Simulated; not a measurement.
Faces of alpha gallium in 1x1 cells, as slabs relaxed from ideal cuts; for each face the lowest of the symmetric, stoichiometric cuts and spin starts that were computed. The slabs keep the symmetry of their cuts; real faces may buckle, or reconstruct in larger cells. No spin-orbit coupling, no Hubbard U.

These are PBE (plane waves to 420 eV, PAW) values and carry that method's errors.

```csv
face,cell area (Å²),outermost plane spacing of the ideal cut (Å),γ unrelaxed (J/m²),γ relaxed (J/m²),"work function, top face (eV)"
(010),20.99,1.45,0.88,0.84,4.46
(100),35.48,2.29,0.51,…,4.25
(101),50.14,0.53,0.69,0.57,…
(110),20.61,1.23,0.84,0.67,4.09
(111),27.18,1.56,0.84,0.54,…
(121),65.40,0.31,0.81,0.60,…
(221),44.87,0.23,0.73,0.62,4.11
```

What belongs in the gaps?


- (100), γ relaxed (J/m²): 0.47
- (101), work function, top face (eV): 4.16
- (111), work function, top face (eV): 4.24
- (121), work function, top face (eV): 4.13
